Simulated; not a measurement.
# Pressure series in As

Consider As in the A7 type structure (space group R-3m, No. 166; a = 3.745 Å, c = 9.754 Å (hexagonal axes); layered).

Cell and atoms are relaxed at each pressure.

All numbers come from Kohn–Sham DFT with the PBEsol-D3(BJ) functional, run with PAW and 420 eV plane waves, no spin-orbit coupling.

Notes on the quantities. enthalpy: H = E + PV relative to the base's energy.

| case | enthalpy | shortest interatomic distance | density |
|---|---|---|---|
| base | – | 2.517 Å | 6.30 g/cm³ |
| pressure −2 GPa | -0.25 eV/atom | 2.527 Å | 6.08 g/cm³ |
| pressure −1 GPa | -0.12 eV/atom | 2.523 Å | 6.20 g/cm³ |
| pressure 0.3 GPa | +0.04 eV/atom | 2.516 Å | 6.33 g/cm³ |
| pressure 0.7 GPa | +0.09 eV/atom | ___ | 6.37 g/cm³ |
| pressure 1.5 GPa | +0.18 eV/atom | 2.511 Å | ___ |
| pressure 3 GPa | +0.36 eV/atom | 2.505 Å | 6.57 g/cm³ |
| pressure 5 GPa | +0.60 eV/atom | 2.497 Å | 6.72 g/cm³ |
| pressure 7.5 GPa | +0.88 eV/atom | ___ | 6.90 g/cm³ |
| pressure 10 GPa | +1.16 eV/atom | 2.482 Å | 7.07 g/cm³ |

Some entries are withheld; estimate them.


- pressure 0.7 GPa, shortest interatomic distance: 2.514 Å
- pressure 1.5 GPa, density: 6.44 g/cm³
- pressure 7.5 GPa, shortest interatomic distance: 2.489 Å

Load acts through the strain it causes; cell and atoms are relaxed under it. No phonon test of stability was made. Competing high-pressure phases were not computed.
